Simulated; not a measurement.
## CoAgO2 (space group P6_3/mmc, No. 194; non-magnetic; a cell from a computed database, its experimental status unchecked)

CoAgO$_{2}$ is taken in the hexagonal space group P6₃/mmc (No. 194), Pearson symbol hP8. Lattice parameters: a = b = 2.843 Å, c = 12.245 Å, α = β = 90.00°, γ = 120.00°. Co on 2a sees 6 O at 1.894 Å (octahedral). Ag on 2c has 2 O at 2.115 Å (linear). O on 4f sees 3 Co at 1.894 Å and 1 Ag at 2.115 Å (tetrahedral). (Neighbours: up to the widest gap in distance over summed covalent radii, below 1.35, at either atom; cation-cation and far metal-metal contacts left out.)

Method: PBEsol/PAW, no SOC. Settings: 19×19×4 k-points, 0.05 eV Fermi–Dirac smearing.

```json
{
  "volume_per_atom": "10.71 Å³",
  "density": "7.71 g/cm³",
  "band_gap": "0.27 eV, indirect, K–Γ (8 % along) → Γ–M (64 % along)",
  "total_energy": "-3433.779 eV/atom (σ→0; compares only within this code and set-up)"
}
```

No phonon test of stability was made. Seeded moments were not kept for the base. No Hubbard U is applied. The final runs are not spin-polarised. The zero or small gap of CoAgO2 can change with the level of theory.
